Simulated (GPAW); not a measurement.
Troubleshooting GPAW: a failed run on Sc (P6_3/mmc, 4 atoms in the cell). The aim is a self-consistent single point with DFT PBE, plane waves, GPAW PAW datasets PBE (gpaw-data 1.0.1).

Input as run:

```python
from ase import Atoms
from ase.units import GPa
from gpaw import GPAW, PW, FermiDirac

atoms = Atoms(['Sc', 'Sc', 'Sc', 'Sc'],
              cell=[[3.299851, 0.000000, 0.000000],
                    [-1.649925, 2.857754, 0.000000],
                    [0.000000, 0.000000, 10.617291]],
              scaled_positions=[[0.000000, 0.000000, 0.000000],
                                [0.000000, 0.000000, 0.500000],
                                [0.333333, 0.666667, 0.250000],
                                [0.666667, 0.333333, 0.750000]])

calc = GPAW(mode=PW(800),
            xc='PBE',
            kpts={'size': (8, 8, 2), 'gamma': True},
            occupations=FermiDirac(0.1),
            nbands=-8,
            convergence={'forces': 0.001},
            symmetry={'symmorphic': False, 'tolerance': 0.0005},
            maxiter=120,
            txt='-')

atoms.calc = calc

energy = atoms.get_potential_energy()
print('Energy (eV):', round(energy, 6))
forces = atoms.get_forces()
print('Forces (eV/Ang):')
print(forces.round(5))
stress = atoms.get_stress()
print('Stress (GPa, Voigt):', (stress / GPa).round(4))
```

Output (repeated stretches shortened):

```
Input parameters:
  convergence: {forces: 0.001}
  kpts: {gamma: True,
         size: (8, 8, 2)}
  maxiter: 120
  mode: {ecut: 800.0,
         name: pw}
  nbands: -8
  occupations: {fixmagmom: False,
                name: fermi-dirac,
                width: 0.1}
  symmetry: {symmorphic: False,
             tolerance: 0.0005}
  xc: PBE

species:
  Sc:
    name: Scandium
    Z: 21.0
    valence: 11
    core: 10
    charge: 0.0
    file: Sc.PBE.gz

    # Using partial waves for Sc as LCAO basis

Reference energy: -83155.532482  # eV

Spin-paired calculation

Convergence criteria:
 Maximum [total energy] change in last 3 cyles: 0.0005 eV / valence electron
 Maximum integral of absolute [dens]ity change: 0.0001 electrons / valence electron
 Maximum integral of absolute [eigenst]ate change: 4e-08 eV^2 / valence electron
 Maximum change in the atomic [forces] across last 2 cycles: 0.001 eV/Ang OR
Maximum error relative to the maximum force is below inf
 Maximum number of scf [iter]ations: 120

Traceback (most recent call last):
   [... frames left out ...]
ValueError: K-points can only be used with PBCs!
```

Question: From the messages shown, name the fault and mend the input.

Answer: The fault is periodic boundary conditions left out; here the program stops on it instead of giving results. To fix it, switch periodicity on. The program stopped before any SCF iteration.

The sound input it was made from differs as follows (other fixes are possible):
```diff
-                                [0.666667, 0.333333, 0.750000]])
+                                [0.666667, 0.333333, 0.750000]],
+              pbc=True)
```

With that input, the run converged in 51 iterations: free energy E − TS (from the program's reference atoms) -18.7093 eV; Fermi level (on the code's own zero) 5.56 eV; pressure -0.70 GPa (DFT PBE, plane waves, GPAW PAW datasets PBE (gpaw-data 1.0.1)).

On the sound input: the starting cell was generated: these elements placed on a structure prototype, without a prior relaxation; it need not be a known phase or ordering of this composition.
